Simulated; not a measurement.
```
CELL_PARAMETERS angstrom
     -5.67123     5.67123     5.67123
      5.67123    -5.67123     5.67123
      5.67123     5.67123    -5.67123
ATOMIC_POSITIONS crystal
  Al 0.00626 0.24653 0.75000
  Al 0.00347 0.50974 0.50347
  Al 0.00347 0.75347 0.25974
  B  0.25000 0.00000 0.75000
  Al 0.00626 0.00000 0.99653
  Al 0.25000 0.24653 0.50626
  Al 0.25000 0.50000 0.25000
  Al 0.49653 0.75626 0.75000
  Al 0.25000 0.75626 0.99653
  Al 0.49653 0.00000 0.50626
  Al 0.49374 0.24374 0.24026
  Al 0.75000 0.50000 0.75000
  Al 0.49374 0.49026 0.99374
  Al 0.75974 0.75347 0.50347
  Al 0.75000 0.00000 0.25000
  Al 0.74026 0.24374 0.99374
  As 0.25000 0.50386 0.99862
  As 0.25000 0.77928 0.75000
  As 0.25000 0.00000 0.52928
  As 0.47072 0.22072 0.97072
  As 0.25000 0.24862 0.25386
  As 0.49862 0.50386 0.75000
  As 0.50524 0.75138 0.50138
  As 0.75386 0.00000 0.99862
  As 0.49862 0.00000 0.25386
  As 0.75386 0.24862 0.75000
  As 0.74614 0.49614 0.49476
  As 0.00138 0.75138 0.00524
  As 0.74614 0.74476 0.24614
  As 0.02928 0.00000 0.75000
  As 0.00138 0.25524 0.50138
  As 0.99476 0.49614 0.24614
```

The mixing enthalpy is taken against the end members in the zinc blende type, relaxed in the same cell and mesh.

The numbers are results of PBE (plane waves to 420 eV, PAW), not measurements. Spin–orbit coupling is left out; PBE gaps are too small against experiment. Its k-point mesh 3×3×3, Fermi–Dirac width 0.01 eV.

Give the composition and order of this alloy cell, and its volume, bond lengths, mixing enthalpy and gap.

A 32-atom cell of (Al,B)As started in the zinc blende structure, site fractions Al 0.938, B 0.062, short-range order -0.07 among the nearest mixed sites of the first mixed sublattice (0 is random, a negative value favours unlike neighbours), space group I-43m at the end, an ordered arrangement that its symmetry holds.
volume per atom: 22.80 Å³
Al–As bonds (within 1.22 times the sum of covalent radii): 2.478 Å on average, from 2.457 to 2.506 (60)
As–B bonds (within 1.22 times the sum of covalent radii): 2.168 Å on average, from 2.168 to 2.168 (4)
mixing enthalpy per site of the mixed sublattice: 62 meV
departure of the mean lattice parameter from Vegard's line: under 0.15 %, inside the noise of the relaxations
PBE gap over the mesh and listed points off it: 1.41 eV
